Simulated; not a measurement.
The parent structure is BeSe in the zinc blende structure (space group F-43m, No. 216; a = 5.178 Å). Axes: x, y, z lie along the cube axes.

Method: PBE (plane waves to 420 eV, PAW, spin-orbit coupling left out), earlier PAW set.

One thing is altered: a pure shear with ε_xy = ε_yx = -0.0399; the atoms relax in the strained cell.

Predict the stress tensor and what it implies for the stiffness.

Stress of the strained cell less that of the base (GPa, compression positive):
```
   0.49    5.31    0.00
   5.31    0.49    0.00
   0.00    0.00   -0.04
```

Then −Δσ/γ with γ = 2ε = -0.0798 gives secant stiffness values (nonlinear terms included at this strain): C66 ≈ 67 GPa.

As a check, the harmonic strain energy −½ V₀ Δσ:ε is 23 meV/atom; the computed energy rise is 23 meV/atom.

No phonon test of stability was made.

The program is a quantum-chemistry and plane-wave code.
